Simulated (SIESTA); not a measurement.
**Variants of one calculation on La₄CdPd (F-43m, 24 atoms in the cell)**

La₄CdPd is modelled in the cubic space group F-43m (No. 216), Pearson symbol cF96. Lattice parameters: a = 14.4102 Å, b = 14.4102 Å, c = 14.4102 Å, α = 90.00°, β = 90.00°, γ = 90.00°. La1 on 16e sees 3 Pd at 2.990 Å and 3 Cd at 3.591 Å and 6 La at 3.693–3.789 Å and 3 La at 4.097 Å. La2 on 24g has 2 Pd at 3.009 Å and 2 Cd at 3.645 Å and 10 La at 3.789–3.956 Å and 2 La at 5.430 Å (no clear gap to further neighbours). La3 on 24f is surrounded by 2 Cd at 3.495 Å and 2 Pd at 3.692 Å and 10 La at 3.693–3.804 Å and 3 La at 5.368–5.430 Å. Cd on 16e is surrounded by 3 Cd at 3.213 Å and 9 La at 3.495–3.645 Å. Pd on 16e sees 6 La at 2.990–3.009 Å and 3 La at 3.692 Å. (Neighbours: up to the widest gap in distance over summed covalent radii, below 1.35, at either atom.)
(The calculation used a cell of 24 atoms; values per cell refer to that cell.)

Base run A: SIESTA 5.4.2 with GGA PBEsol, numerical atomic orbitals DZP, PseudoDojo PBEsol standard norm-conserving potentials (rewritten from UPF to PSML), self-consistent single point.

Its settings: XC.functional = GGA; XC.authors = PBEsol; potentials = PseudoDojo PBEsol standard; PAO.BasisSize = DZP; PAO.EnergyShift = 0.005 Ry; MeshCutoff = 300 Ry; kgrid.MonkhorstPack = 3 3 3; OccupationFunction = FD; ElectronicTemperature = 0.05 eV; MaxSCFIterations = 150; SCF.Mixer.Method = Pulay; SCF.Mixer.Weight = 0.1; SCF.Mixer.History = 8; SCF.DM.Tolerance = 1.0E-04.

The starting cell comes from a database of computed structures (which also holds hypothetical and non-ambient phases and stackings), without a prior relaxation at this level. Spin polarisation is off. Values carry the incompleteness of an atom-centred basis.

ΔF is the free energy per atom less that of run A. 

```json
[
 {"run": "A", "change": "base", "ΔF (meV/atom)": "0.00", "pressure (GPa)": "-1.19", "largest force (eV/Å)": "0.115", "k-points": "14"},
 {"run": "B", "change": "kgrid.MonkhorstPack: 3 3 3 → 4 4 4; OccupationFunction: FD → MP; ElectronicTemperature: 0.05 eV → 0.3 eV; OccupationMPOrder: default → 0", "ΔF (meV/atom)": "-18.8", "pressure (GPa)": "-1.10", "largest force (eV/Å)": "0.144", "k-points": "44"},
 {"run": "C", "change": "kgrid.MonkhorstPack: 3 3 3 → 2 2 2", "ΔF (meV/atom)": "-2.1", "pressure (GPa)": "-1.17", "largest force (eV/Å)": "0.190", "k-points": "8"},
 {"run": "D", "change": "MeshCutoff: 300 Ry → 180 Ry", "ΔF (meV/atom)": "-3.3", "pressure (GPa)": "-1.15", "largest force (eV/Å)": "0.119", "k-points": "14"},
 {"run": "E", "change": "SCF.DM.Tolerance: 1.0E-04 → default; SCF.DM.Converge: default → false; SCF.H.Converge: default → false; SCF.FreeE.Converge: default → true; SCF.FreeE.Tolerance: default → 1.0E-05 eV", "ΔF (meV/atom)": "0.00", "pressure (GPa)": "-1.19", "largest force (eV/Å)": "0.115", "k-points": "14"},
 {"run": "F", "change": "OccupationFunction: FD → MP; ElectronicTemperature: 0.05 eV → 0.1 eV; OccupationMPOrder: default → 0", "ΔF (meV/atom)": "1.55", "pressure (GPa)": "-1.20", "largest force (eV/Å)": "0.111", "k-points": "14"},
 {"run": "G", "change": "TimeReversalSymmetryForKpoints: default → false", "ΔF (meV/atom)": "0.00", "pressure (GPa)": "-1.19", "largest force (eV/Å)": "0.115", "k-points": "27"},
 {"run": "H", "change": "Diag.Algorithm: default → expert", "ΔF (meV/atom)": "0.00", "pressure (GPa)": "-1.19", "largest force (eV/Å)": "0.115", "k-points": "14"},
 {"run": "I", "change": "SCF.DM.Tolerance: 1.0E-04 → 1.0E-06", "ΔF (meV/atom)": "0.00", "pressure (GPa)": "-1.19", "largest force (eV/Å)": "0.115", "k-points": "14"},
 {"run": "J", "change": "MaxSCFIterations: 150 → 300; SCF.Mixer.Weight: 0.1 → 0.01", "ΔF (meV/atom)": "0.00", "pressure (GPa)": "-1.19", "largest force (eV/Å)": "0.115", "k-points": "14"}
]
```

Run D against A: The free energy falls by 3.3 meV/atom, the pressure moves little (-1.19 to -1.15 GPa) and the largest force hardly changes (0.115 to 0.119 eV/Å).

Run B against A: The free energy goes down by 18.8 meV/atom, the pressure hardly changes (-1.19 to -1.10 GPa) and the largest force goes from 0.115 to 0.144 eV/Å.
